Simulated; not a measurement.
A geometry from early in the relaxation of O on the 1x1 (001) surface of TiAl3 (cut with top plane 2 Al), one in a 1x1 cell, started at the site 'hollow Al-Al-Al-Al over Al at depth 2.1 Å'.

```xyz
11
Lattice="3.8462 0.0000 0.0000 0.0000 3.8462 0.0000 0.0000 0.0000 28.0000" Properties=species:S:1:pos:R:3 pbc="T T T"
Al     1.9231     0.0000     9.7989
Al     0.0000     1.9231     9.7989
Al     0.0000     0.0000    11.9036
Ti     1.9231     1.9231    11.8389
Al     0.0000     1.9231    14.0051
Al     1.9231     0.0000    14.0051
Al     1.9231     1.9231    16.0320
Ti     0.0000     0.0000    16.3210
Al     1.9231     0.0000    18.1652
Al     0.0000     1.9231    18.1652
O      1.9231     1.9231    18.9879
```

Slab: 11 atoms, 8.4 Å thick at the start under the adsorbate (thin: gaps and levels are the slab's own); k 8x8x1, smearing 0.1 eV, dipole-corrected; one frame; start symmetry kept, larger cells not searched; no spin, no spin-orbit, no U, no dispersion correction.

Question: Which of the free atoms feel forces over three tenths of the largest in PBE, and what are they? Held atoms (counted from 1): 1, 2, 3, 4.

Answer: 

| atom | Fx (eV/Å) | Fy | Fz |
|---|---|---|---|
| Ti8 | 0.00 | 0.00 | -1.14 |
| O11 | 0.00 | 0.00 | 0.38 |
